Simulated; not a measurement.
Slip on pyramidal II {11-22} along 1/3<11-23> across wurtzite crystals

Calculation: PBE (plane waves to 420 eV, PAW).

Tilted periodic cells with one fault, atoms relaxed along the normal alone, height of the stack held, which raises the peaks; peaks read from 18 points a line. SiC is cut in the narrow gap between layers, the others in the wide one.

No spin-orbit coupling.

```tsv
material	highest fault energy (J/m²)
CdS (wurtzite), cut in the gap of 1.35 Å	0.98
GaN (wurtzite), cut in the gap of 1.03 Å	[?]
BN (wurtzite, the less common polytype), cut in the gap of 0.82 Å	7.22
ZnS (wurtzite, the less common polytype), cut in the gap of 1.23 Å	1.33
AlN (wurtzite), cut in the gap of 1.01 Å	3.87
ZnO (wurtzite), cut in the gap of 1.06 Å	1.60
SiC (wurtzite, 2H), cut in the gap of 0.33 Å	[?]
```

### Question
What belongs in the gaps?

### Answer

- GaN (wurtzite), cut in the gap of 1.03 Å, highest fault energy (J/m²): 3.23
- SiC (wurtzite, 2H), cut in the gap of 0.33 Å, highest fault energy (J/m²): 6.15
